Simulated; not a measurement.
## BeSe: biaxial strain +2.08 %, plane normal [111], relaxed out of plane

Start from BeSe in the zinc blende structure (space group F-43m, No. 216; a = 5.178 Å). Axes: x, y, z lie along the cube axes.

One thing is altered: biaxial strain +2.08 %, plane normal [111], relaxed out of plane (Cartesian); in-plane vectors clamped, the third vector and the atoms free.

Calculations: unnamed code, PBE, PAW, cutoff 420 eV, spin-orbit coupling left out. Γ-centred 11×11×11 mesh, Fermi–Dirac width 0.05 eV.

```csv
quantity,base,changed,shift
volume per atom,17.35 Å³,17.94 Å³,+0.59 Å³
shortest interatomic distance,2.242 Å,2.241 Å,-0.001 Å
energy relative to the base (free energy F),0 meV/atom,+8.1 meV/atom,+8.1 meV/atom
band gap,2.67 eV,2.61 eV,-0.06 eV
gap character,–,"indirect, Γ → F",–
smallest direct gap,4.22 eV,3.81 eV,-0.41 eV
"valence-band top at Γ (three highest levels, from the VBM)","0.00, 0.00, 0.00 eV","0.00, -0.17, -0.17 eV",–
out-of-plane strain,–,-0.77 %,–
ratio −ε⊥/ε∥,–,0.37,–
mean in-plane stress (compression positive),–,-3.5 GPa,–
```

Stability against distortions was not tested. Labels are those of the standard path for the cell's own space group.
